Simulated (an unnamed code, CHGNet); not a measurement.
**ZrSiO₄ (I4₁/amd, No. 141): properties by level of theory**

```csv
level (code),equilibrium lattice constant a (Å),c axis length (Å)
CHGNet 0.3.0,6.706,6.042
CHGNet-r²SCAN,6.610,6.006
r²SCAN (unnamed code),6.624,5.989
r²SCAN-D4 (unnamed code),6.610,5.981
r²SCAN+rVV10 (unnamed code),6.607,5.984
```

The unnamed code's density-functional and Hartree–Fock values are scalar-relativistic unless marked +SOC, with PAW data made under PBE.

Computed values are for the static lattice.

The unnamed code is a quantum-chemistry and plane-wave program.
